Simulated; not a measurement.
An input for (MgO)6/(TiN)6 rock salt (001) superlattice on MgO -1.0%:

Input:
```yaml
crystal:
  lattice:
    - [2.977683339, 0.0, 0.0]
    - [0.0, 2.977683339, 0.0]
    - [0.0, 0.0, 25.700302356]
  atoms:
    - { symbol: Mg, position: [0.0, 0.0, 0.0] }
    - { symbol: O, position: [0.5, 0.5, 0.0] }
    - { symbol: Mg, position: [0.5, 0.5, 0.0833333] }
    - { symbol: O, position: [0.0, 0.0, 0.0833333] }
    - { symbol: Mg, position: [0.0, 0.0, 0.1666667] }
    - { symbol: O, position: [0.5, 0.5, 0.1666667] }
    - { symbol: Mg, position: [0.5, 0.5, 0.25] }
    - { symbol: O, position: [0.0, 0.0, 0.25] }
    - { symbol: Mg, position: [0.0, 0.0, 0.3333333] }
    - { symbol: O, position: [0.5, 0.5, 0.3333333] }
    - { symbol: Mg, position: [0.5, 0.5, 0.4166667] }
    - { symbol: O, position: [0.0, 0.0, 0.4166667] }
    - { symbol: Ti, position: [0.0, 0.0, 0.5] }
    - { symbol: N, position: [0.5, 0.5, 0.5] }
    - { symbol: Ti, position: [0.5, 0.5, 0.5833333] }
    - { symbol: N, position: [0.0, 0.0, 0.5833333] }
    - { symbol: Ti, position: [0.0, 0.0, 0.6666667] }
    - { symbol: N, position: [0.5, 0.5, 0.6666667] }
    - { symbol: Ti, position: [0.5, 0.5, 0.75] }
    - { symbol: N, position: [0.0, 0.0, 0.75] }
    - { symbol: Ti, position: [0.0, 0.0, 0.8333333] }
    - { symbol: N, position: [0.5, 0.5, 0.8333333] }
    - { symbol: Ti, position: [0.5, 0.5, 0.9166667] }
    - { symbol: N, position: [0.0, 0.0, 0.9166667] }
basis:
  ecutwfc: 420
  ecutrho_ratio: 4
  xc_grid: 2
kpoints:
  mp_grid: { grid: [12, 12, 2] }
hamiltonian:
  xc: pbe
  dispersion: none
  pseudopotentials: { kind: paw }
scf:
  n_extra_bands: 30
  occupations: { method: fermi_dirac, width: 0.05 }
output:
  forces: true
  stress: true
relax:
  f_tol: 0.02
  max_steps: 60
  cell: { fix: [a, b, angles], stress_tol: 0.08 }
```

Level of theory: PBE (plane waves to 420 eV, PAW). No spin–orbit coupling; the runs are not spin-polarised. Its k-point mesh 12×12×2, Fermi–Dirac width 0.05 eV.

Q: What does the end of the output print (band table and long remarks left out, numbers rounded to eight decimals)?

A: 
```
SCF converged after 11 iterations
Free energy (F): -32286.976903 eV
Harris-Foulkes:  -32286.976903 eV  (|F-HF|=4.66e-10)
Internal energy: -32286.940832 eV  (E = F + TS)
E sigma→0 (E₀):  -32286.958868 eV
Entropy (-TS):   -0.036071 eV (-1.503 meV/atom)
Fermi energy:    14.214973 eV
--- Per-component energies (eV) ---
  E_band       = -2345.074845
  E_kinetic    = 3973.922445
  E_local      = -15048.201016  (includes V_loc(G=0)·N_el)
  E_nonlocal   = 1164.771239
  E_hartree    = 5545.517222
  E_xc         = -1590.288608
  E_vxc        = -2017.911865  (∫ρ·V_xc dr)
  E_paw        = -9745.252456  (= ΣΔE_a)
  E_vpaw       = -1508.705396  (= ΣTr[D̂ρ^β])
  E_aug_tail   = 0.016026  (compensation charges beyond the density's cutoff)
  E_ewald      = -16587.425684
  E_smearing   = -0.036071  (= −TS)
  E_closure    = 0.000000  (closes the sum)
  Σ components = -32286.976903   (vs F -32286.976903, Δ=0.00e0)
--- Forces (eV/Å), atoms counted from 1 ---
  atom   1  Mg     0.00000000     0.00000000    -0.00005556
  atom   2  O      0.00000000     0.00000000     0.00150946
  atom   3  Mg     0.00000000     0.00000000    -0.00032427
  atom   4  O      0.00000000     0.00000000    -0.00017544
  atom   5  Mg     0.00000000     0.00000000     0.00021328
  atom   6  O     0.00000000     0.00000000     0.00054380
  atom   7  Mg     0.00000000     0.00000000    -0.00021328
  atom   8  O      0.00000000     0.00000000    -0.00054380
  atom   9  Mg     0.00000000     0.00000000     0.00032427
  atom  10  O      0.00000000     0.00000000     0.00017544
  atom  11  Mg     0.00000000     0.00000000     0.00005556
  atom  12  O      0.00000000     0.00000000    -0.00150946
  atom  13  Ti     0.00000000    0.00000000    -0.00617649
  atom  14  N      0.00000000     0.00000000     0.00026079
  atom  15  Ti     0.00000000     0.00000000    -0.00106693
  atom  16  N      0.00000000     0.00000000     0.00553178
  atom  17  Ti     0.00000000     0.00000000     0.00439241
  atom  18  N      0.00000000     0.00000000    -0.00332257
  atom  19  Ti     0.00000000     0.00000000    -0.00439241
  atom  20  N      0.00000000     0.00000000     0.00332257
  atom  21  Ti     0.00000000     0.00000000     0.00106693
  atom  22  N      0.00000000     0.00000000    -0.00553178
  atom  23  Ti     0.00000000     0.00000000     0.00617649
  atom  24  N      0.00000000     0.00000000    -0.00026079
  max |Σ_I F_I| component: 1.08e-18 eV/Å
--- Stress (GPa, compression-positive) ---
        3.881300       0.000000       0.000000
        0.000000       3.881300       0.000000
        0.000000       0.000000       0.068348
  P = ⅓ Tr σ = 2.6103 GPa (26.103 kbar)
--- Relaxed structure (6 steps of the walk, 6 accepted, 1 SCFs on fresh bases) ---
  F+E_penalty+E_count = -32286.97690348 eV   max|allowed force component| = 6.176e-3 eV/Å   (the final SCF, on the basis selected at the relaxed cell)
  cell:  # Å, volume = 228.4891 Å³
    - [2.97768334, 0.0, 0.0]
    - [0.0, 2.97768334, 0.0]
    - [0.0, 0.0, 25.76964403]
  atoms:
    - { symbol: Mg, position: [0.0, 0.0, 0.00041208] }
    - { symbol: O, position: [0.5, 0.5, 0.00054065] }
    - { symbol: Mg, position: [0.5, 0.5, 0.08367867] }
    - { symbol: O, position: [0.0, 0.0, 0.08367368] }
    - { symbol: Mg, position: [0.0, 0.0, 0.16678152] }
    - { symbol: O, position: [0.5, 0.5, 0.16678062] }
    - { symbol: Mg, position: [0.5, 0.5, 0.24988514] }
    - { symbol: O, position: [0.0, 0.0, 0.24988604] }
    - { symbol: Mg, position: [0.0, 0.0, 0.33298799] }
    - { symbol: O, position: [0.5, 0.5, 0.33299299] }
    - { symbol: Mg, position: [0.5, 0.5, 0.41625458] }
    - { symbol: O, position: [0.0, 0.0, 0.41612602] }
    - { symbol: Ti, position: [0.0, 0.0, 0.50550757] }
    - { symbol: N, position: [0.5, 0.5, 0.50057355] }
    - { symbol: Ti, position: [0.5, 0.5, 0.58488670] }
    - { symbol: N, position: [0.0, 0.0, 0.58446001] }
    - { symbol: Ti, position: [0.0, 0.0, 0.66554715] }
    - { symbol: N, position: [0.5, 0.5, 0.66789123] }
    - { symbol: Ti, position: [0.5, 0.5, 0.75111951] }
    - { symbol: N, position: [0.0, 0.0, 0.74877543] }
    - { symbol: Ti, position: [0.0, 0.0, 0.83177996] }
    - { symbol: N, position: [0.5, 0.5, 0.83220666] }
    - { symbol: Ti, position: [0.5, 0.5, 0.91115910] }
    - { symbol: N, position: [0.0, 0.0, 0.91609312] }
```

Cost: about 20 core-minutes (a rough figure).
